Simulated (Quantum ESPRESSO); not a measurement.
## Quantum ESPRESSO run on MnBr2 (P-3m1, 3 atoms in the cell): self-consistent single point

Computed with PBEsol, SSSP 1.1.2 efficiency (PBE) pseudopotentials (plane waves; Quantum ESPRESSO).

Input:

```fortran
&control
   calculation = 'scf'
   prefix = 'scf'
   outdir = './tmp/'
   pseudo_dir = './'
   tprnfor = .true.
   tstress = .true.
/
&system
   ibrav = 0
   nat = 3
   ntyp = 2
   ecutwfc = 50
   ecutrho = 400
   occupations = 'smearing'
   smearing = 'fd'
   degauss = 0.0036749
   nspin = 2
   starting_magnetization(1) = 0.267
   input_dft = 'pbesol'
/
&electrons
   conv_thr = 1.0d-10
   mixing_beta = 0.4
/
ATOMIC_SPECIES
Mn    54.9380  mn_pbe_v1.5.uspp.F.UPF
Br    79.9040  br_pbe_v1.4.uspp.F.UPF
CELL_PARAMETERS angstrom
   3.90935996     0.00000000     0.00000000
  -1.95467998     3.38560504     0.00000000
   0.00000000     0.00000000     6.54696800
ATOMIC_POSITIONS angstrom
Mn    0.00000000    0.00000000    0.00000000
Br    0.00000000    2.25707002    1.51974768
Br    1.95467998    1.12853501    5.02722032
K_POINTS automatic
6 6 3  0 0 0
```

Output, abridged:

```
     Message from routine setup:
     using ibrav=0 with symmetry is DISCOURAGED, use correct ibrav instead
     G-vector sticks info
     --------------------
     sticks:   dense  smooth     PW     G-vecs:    dense   smooth      PW
     Sum        1507     745    211                79189    27859    4405

     bravais-lattice index     =            0
     lattice parameter (alat)  =       7.3876  a.u.
     unit-cell volume          =     584.7615 (a.u.)^3
     number of atoms/cell      =            3
     number of atomic types    =            2
     number of electrons       =        29.00
     number of Kohn-Sham states=           19
     kinetic-energy cutoff     =      50.0000  Ry
     charge density cutoff     =     400.0000  Ry
     scf convergence threshold =      1.0E-10
     mixing beta               =       0.4000
     number of iterations used =            8  plain     mixing
     Exchange-correlation= PBESOL
                           (   1   4  10   8   0   0   0)

     crystal axes: (cart. coord. in units of alat)
               a(1) = (   1.000000   0.000000   0.000000 )
               a(2) = (  -0.500000   0.866025   0.000000 )
               a(3) = (   0.000000   0.000000   1.674691 )

     reciprocal axes: (cart. coord. in units 2 pi/alat)
               b(1) = (  1.000000  0.577350 -0.000000 )
               b(2) = (  0.000000  1.154701  0.000000 )
               b(3) = (  0.000000 -0.000000  0.597125 )

     ./mn_pbe_v1.5.uspp.F.UPF
     Pseudo is Ultrasoft + core correction, Zval = 15.0
     Using radial grid of  859 points,  6 beta functions with:
     Q(r) pseudized with  8 coefficients,  rinner =    0.950   0.950   0.950
                                                       0.950   0.950

     ./br_pbe_v1.4.uspp.F.UPF
     Pseudo is Ultrasoft + core correction, Zval =  7.0
     Using radial grid of  879 points,  6 beta functions with:
     Q(r) pseudized with  8 coefficients,  rinner =    1.100   1.100   1.100
                                                       1.100   1.100

     atomic species   valence    mass     pseudopotential
     Mn               15.00    54.93800     Mn( 1.00)
     Br                7.00    79.90400     Br( 1.00)

     Starting magnetic structure
     atomic species   magnetization
     Mn              0.267
     Br              0.000

     12 Sym. Ops., with inversion, found

   Cartesian axes

     site n.     atom                  positions (alat units)
         1        Mn     tau(   1) = (   0.0000000   0.0000000   0.0000000  )
         2        Br     tau(   2) = (   0.0000000   0.5773503   0.3887459  )
         3        Br     tau(   3) = (   0.5000000   0.2886751   1.2859446  )

     number of k points=    17  Fermi-Dirac smearing, width (Ry)=  0.0037
                       cart. coord. in units 2pi/alat
        k(    1) = (   0.0000000   0.0000000   0.0000000), wk =   0.0092593
        k(    2) = (   0.0000000   0.0000000   0.1990418), wk =   0.0185185
        k(    3) = (   0.0000000   0.1924501   0.0000000), wk =   0.0555556
   [... 14 lines left out ...]

     Dense  grid:    79189 G-vectors     FFT dimensions: (  48,  48,  80)

     Smooth grid:    27859 G-vectors     FFT dimensions: (  36,  36,  60)

     Initial potential from superposition of free atoms

     starting charge      28.4999, renormalised to      29.0000

     Self-consistent Calculation

     iteration #  1     ecut=    50.00 Ry     beta= 0.40
     Davidson diagonalization with overlap
     ethr =  1.00E-02,  avg # of iterations =  3.1

     Threshold (ethr) on eigenvalues was too large:
     Diagonalizing with lowered threshold

     Davidson diagonalization with overlap
     ethr =  6.44E-04,  avg # of iterations =  1.7

     total energy              =    -304.11540324 Ry
     estimated scf accuracy    <       0.21938633 Ry

     total magnetization       =     5.00 Bohr mag/cell
     absolute magnetization    =     5.00 Bohr mag/cell

     iteration #  2     ecut=    50.00 Ry     beta= 0.40
     Davidson diagonalization with overlap
     ethr =  7.57E-04,  avg # of iterations =  3.0

     total energy              =    -304.16769449 Ry
     estimated scf accuracy    <       0.07125056 Ry

     total magnetization       =     5.00 Bohr mag/cell
     absolute magnetization    =     5.00 Bohr mag/cell

     iteration #  3     ecut=    50.00 Ry     beta= 0.40
     Davidson diagonalization with overlap
     ethr =  2.46E-04,  avg # of iterations =  1.8

     negative rho (up, down):  0.000E+00 5.789E-05

     total energy              =    -304.18533556 Ry
     estimated scf accuracy    <       0.00886962 Ry

     total magnetization       =     5.00 Bohr mag/cell
     absolute magnetization    =     5.00 Bohr mag/cell

   [... 7 blocks of this kind left out ...]

     iteration # 11     ecut=    50.00 Ry     beta= 0.40
     Davidson diagonalization with overlap
     ethr =  6.38E-12,  avg # of iterations =  3.4

     negative rho (up, down):  0.000E+00 3.498E-04

     total energy              =    -304.18780802 Ry
     estimated scf accuracy    <          2.6E-09 Ry

     total magnetization       =     5.00 Bohr mag/cell
     absolute magnetization    =     5.00 Bohr mag/cell

     iteration # 12     ecut=    50.00 Ry     beta= 0.40
     Davidson diagonalization with overlap
     ethr =  6.38E-12,  avg # of iterations =  2.4

     negative rho (up, down):  0.000E+00 3.498E-04

     Magnetic moment per site  (integrated on atomic sphere of radius R)
     atom   1 (R=0.287)  charge= 13.2923  magn=  4.4482
     atom   2 (R=0.287)  charge=  5.2838  magn=  0.0997
     atom   3 (R=0.287)  charge=  5.2838  magn=  0.0997

     End of self-consistent calculation

 ------ SPIN UP ------------

          k = 0.0000 0.0000 0.0000 (  3477 PWs)   bands (ev):

   -77.1300 -45.9009 -45.8895 -45.8895 -11.0252 -10.4471  -0.8097   0.4242
     0.4242   1.7055   1.7055   2.0108   2.5046   2.5046   2.5934   3.8853
     3.8853   6.5818   8.4229

          k = 0.0000 0.0000 0.1990 (  3502 PWs)   bands (ev):

   -77.1300 -45.9010 -45.8895 -45.8895 -10.9681 -10.5179  -0.5014   0.4333
     0.4333   1.7047   1.7047   1.7989   2.1294   2.4629   2.4629   3.9303
     3.9303   7.4138   8.4149

   [... 15 blocks of this kind left out ...]

 ------ SPIN DOWN ----------

          k = 0.0000 0.0000 0.0000 (  3477 PWs)   bands (ev):

   -72.1208 -40.9955 -40.9902 -40.9902 -10.8743 -10.3265  -0.3170   1.7173
     1.7173   2.6478   2.6478   2.7202   5.8386   5.8386   5.9807   6.8117
     6.8117   7.3247   8.9541

          k = 0.0000 0.0000 0.1990 (  3502 PWs)   bands (ev):

   -72.1208 -40.9955 -40.9902 -40.9902 -10.8166 -10.3970   0.0512   1.7441
     1.7441   1.9985   2.6058   2.6058   5.8349   5.8349   5.9802   6.8522
     6.8522   8.2452   8.9924

   [... 15 blocks of this kind left out ...]

     the Fermi energy is     4.7263 ev

!    total energy              =    -304.18780802 Ry
     estimated scf accuracy    <          9.1E-12 Ry
     smearing contrib. (-TS)   =      -0.00000000 Ry
     internal energy E=F+TS    =    -304.18780802 Ry

     The total energy is F=E-TS. E is the sum of the following terms:
     one-electron contribution =    -215.02117466 Ry
     hartree contribution      =     115.02219435 Ry
     xc contribution           =     -78.05006034 Ry
     ewald contribution        =    -126.13876738 Ry

     total magnetization       =     5.00 Bohr mag/cell
     absolute magnetization    =     5.00 Bohr mag/cell

     convergence has been achieved in  12 iterations

     negative rho (up, down):  0.000E+00 3.498E-04

     Forces acting on atoms (cartesian axes, Ry/au):

     atom    1 type  1   force =     0.00000000    0.00000000    0.00000000
     atom    2 type  2   force =    -0.00000000   -0.00000000   -0.01426685
     atom    3 type  2   force =     0.00000000    0.00000000    0.01426685

     Total force =     0.020176     Total SCF correction =     0.000002

     negative rho (up, down):  0.000E+00 3.498E-04
          total   stress  (Ry/bohr**3)                   (kbar)     P=      -26.49
  -0.00019637  -0.00000000   0.00000000          -28.89       -0.00        0.00
  -0.00000000  -0.00019637   0.00000000           -0.00      -28.89        0.00
   0.00000000   0.00000000  -0.00014754            0.00        0.00      -21.70

   JOB DONE.
```

The run converged in 12 iterations.

The starting cell comes from a database of computed structures (which also holds hypothetical and non-ambient phases and stackings), without a prior relaxation at this level. Its lattice was rescaled by a random factor within 2.5 % of one. With one magnetic atom in the cell only a parallel order is possible.

Cost on one core of a shared machine: roughly 50 s.
